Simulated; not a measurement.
PbTiO3, response to strain

Take PbTiO3 (space group P4mm, No. 99) as the base.

```xyz
5
Lattice="3.8382 0.0000 0.0000 0.0000 3.8382 0.0000 0.0000 0.0000 4.7854" Properties=species:S:1:pos:R:3 pbc="T T T"
Ti     1.9191     1.9191     2.3029
Pb     0.0000     0.0000     0.1924
O      1.9191     1.9191     4.0427
O      1.9191     0.0000     1.7701
O      0.0000     1.9191     1.7701
```

Cartesian axes are those of the cell as printed.

Strains are applied to the cell and any free atomic positions relax; under biaxial strain the out-of-plane vector relaxes too; under stress the whole cell relaxes.

All numbers come from DFT with PBE, PAW potentials and a 420 eV plane-wave cutoff, no spin-orbit coupling, earlier PAW set.

Notes on the quantities. energy relative to the base: free energy F; pressure: mean of the normal stresses, compression positive.

```csv
case,energy relative to the base,shortest interatomic distance,space group,pressure,band gap
base,0 meV/atom,1.740 Å,P4mm (No. 99),-0.01 GPa,1.98 eV
"biaxial strain +1.67 %, plane normal [001], relaxed out of plane",–,1.736 Å,P4mm (No. 99),-1.65 GPa,1.95 eV
isotropic strain −5.06 %,+107 meV/atom,1.772 Å,P4mm (No. 99),20.01 GPa,1.61 eV
isotropic strain +2.31 %,+15 meV/atom,1.718 Å,P4mm (No. 99),-4.43 GPa,2.07 eV
isotropic strain +5.26 %,+67 meV/atom,1.691 Å,P4mm (No. 99),-7.64 GPa,2.14 eV
isotropic strain +5.83 %,+80 meV/atom,1.687 Å,P4mm (No. 99),-8.05 GPa,2.15 eV
uniaxial strain ε_yy = −1.13 %,+1.0 meV/atom,1.744 Å,Pmm2 (No. 25),1.16 GPa,1.96 eV
tensor shear ε_xz = −2.40 %,+3.4 meV/atom,1.741 Å,Pm (No. 6),0.27 GPa,2.00 eV
"uniaxial stress, 5 GPa tension along z",…,…,P4mm (No. 99),–,…
```

### Question
What belongs in the blanks?

### Answer

- uniaxial stress, 5 GPa tension along z, energy relative to the base: +28 meV/atom
- uniaxial stress, 5 GPa tension along z, shortest interatomic distance: 1.728 Å
- uniaxial stress, 5 GPa tension along z, band gap: 2.36 eV

Spin-orbit coupling, missing from the scalar runs, can matter with Pb. Beyond what the load breaks, stability against distortions was not tested. All final runs are without spin polarisation.
